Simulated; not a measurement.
# Pressure series in ZnSnP2

The parent structure is ZnSnP2 in the chalcopyrite structure (space group I-42d, No. 122).

```xyz
8
Lattice="-2.8512 2.8512 5.7180 2.8512 -2.8512 5.7180 2.8512 2.8512 -5.7180" Properties=species:S:1:pos:R:3 pbc="T T T"
Zn     0.0000     2.8512     2.8590
Zn     0.0000     0.0000     0.0000
Sn     2.8512     0.0000     2.8590
Sn     0.0000     0.0000     5.7180
P      1.4256     1.2986    -1.4295
P      1.4256     1.5526     4.2885
P      1.5526    -1.4256     7.1475
P      1.2986     4.2768     1.4295
```

Cell and atoms are relaxed at each pressure.

Level of theory: PBE, no spin-orbit coupling, earlier PAW set.

```tsv
P (GPa)	V (Å³/atom)
-2.00	24.031
-1.00	23.618
1.80	22.644
4.20	21.959
9.00	20.859
18.00	19.361
45.00	16.723
60.00	15.786
```

### Question
Fit a third-order Birch–Murnaghan equation of state.

### Answer
Least squares on P(V) = (3B₀/2)[(V₀/V)^(7/3) − (V₀/V)^(5/3)]·[1 + (3/4)(B₀′ − 4)((V₀/V)^(2/3) − 1)] gives V₀ = 23.24 Å³/atom, B₀ = 66 GPa and B₀′ = 4.4.

Between the base and pressure 4.2 GPa the gap moves from 0.68 eV to 0.95 eV, a mean slope of 65 meV/GPa.

Load acts through the strain it causes; cell and atoms are relaxed under it. Whether these cells are dynamically stable was not tested. Competing high-pressure phases were not computed.
